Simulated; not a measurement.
Base system: LiTaO$_{3}$ (space group R3c, No. 161; a = 5.1357 Å, c = 13.7947 Å (hexagonal axes)).

Structures relaxed with r2SCAN (plane waves to 500 eV, PAW, scalar-relativistic without spin-orbit coupling), earlier PAW set.

Base:

Simulated powder pattern, Cu Kα1, λ = 1.54056 Å (kinematic, ideal powder, no thermal factors, no anomalous dispersion; the 14 strongest lines at most, above 2 %, up to 2θ = 90°):

```csv
2θ (°),I/Imax (%),hkl
23.78,100,(012)
32.83,42,(104)
34.91,30,(110)
42.68,17,(202)
48.68,18,(024)
53.45,27,(116)
56.28,19,(122)
57.25,9.0,(018)
61.29,16,(214)
62.61,10,(300)
76.37,6.2,(306)
78.74,8.1,(312)
79.57,7.3,(128)
86.81,6.7,(226)
```

The change: a hydrostatic pressure of 3 GPa.

Task: Predict the new powder pattern.

Result: 
Simulated powder pattern, Cu Kα1, λ = 1.54056 Å (kinematic, ideal powder, no thermal factors, no anomalous dispersion; the 14 strongest lines at most, above 2 %, up to 2θ = 90°):

```tsv
2θ (°)	I/Imax (%)	hkl
23.96	100	(012)
33.04	43	(104)
35.21	30	(110)
43.04	18	(202)
49.06	18	(024)
53.82	27	(116)
56.77	19	(122)
57.60	9.1	(018)
61.81	16	(214)
63.18	10	(300)
79.51	8.1	(312)
80.21	7.4	(128)
83.88	6.2	(134)
87.62	6.8	(226)
```

The indices refer to the base's conventional cell; one index is shown for lines that coincide.

Load acts through the strain it causes; cell and atoms are relaxed under it. Stability against distortions was not tested.

The program is a first-principles code.
